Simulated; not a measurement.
# Sr under a change: x(Y) = 0.5, 4 atoms, C2/m

Start from Sr in the fcc (Cu type) structure (space group Fm-3m, No. 225; a = 6.0999 Å).

The other end (x = 1) is Y in the fcc (Cu type) structure (space group Fm-3m, No. 225; a model cell): 33.21 Å³/atom, gap zero; this end may not be an ambient phase.

Modification: a fraction x = 0.5 of the Sr sites is given to Y, ordered in a cell of 4 atoms (starting symmetry C2/m) and fully relaxed.

The values are results of an electronic-structure code, r2SCAN, PAW, cutoff 500 eV, without spin-orbit coupling, not measurements. Γ-centred 12×12×8 mesh, Fermi–Dirac width 0.05 eV, for the changed cell.

The volume per atom decreases by 14.95 Å³ (56.74 Å³ → 41.79 Å³) and the density increases by 0.943 g/cm³, from 2.56 g/cm³ to 3.51 g/cm³. The shortest interatomic distance falls by 0.890 Å to 3.423 Å and the band gap is still zero. The mixing energy is +0.20 eV/atom (to 0.01 eV only: unlike meshes or grids) and the deviation of the volume from the linear (Vegard-type) interpolation amounts to -7.1 %.

These are small ordered cells, not random alloys; other orderings at the same x differ. Stability against distortions was not tested. The final runs are not spin-polarised. SrY has a high density of states at the Fermi level and may be magnetic at this level. This is not the structure that Y has at room temperature and ambient pressure.
